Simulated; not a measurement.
Cubic perovskite BaZrO3 was calculated with r²SCAN+rVV10 (PAW).

Numerical settings: plane-wave cutoff 560 eV, 8×8×8 k mesh, Fermi–Dirac smearing 0.01 eV, scalar-relativistic PAW data made under PBE.

The cell is scaled about its equilibrium volume:

| V (Å³/atom) | P (GPa) | direct gap at Γ (eV) | smallest gap on the k mesh (eV) |
|---|---|---|---|
| 13.863 | 11.86 | 4.021 | 3.892 |
| 14.158 | 7.47 | 4.003 | 3.841 |
| 14.453 | 3.54 | 3.981 | 3.790 |
| 14.748 | 0.00 | 3.955 | 3.738 |
| 15.043 | -3.18 | 3.925 | 3.686 |
| 15.338 | -6.03 | 3.892 | 3.634 |
| 15.633 | -8.59 | 3.857 | 3.582 |

The fundamental gap (3.74 eV at the equilibrium volume, with added k points) lies elsewhere than Γ–Γ.

Measured, for comparison: band gap 5.3 eV (temperature not stated, not corrected to a static lattice, first of three measured values (5.3, 4.86, 4.8); as tabulated in Lindman et al. (2015), arXiv:1503.06612).

Spin–orbit coupling is not included.
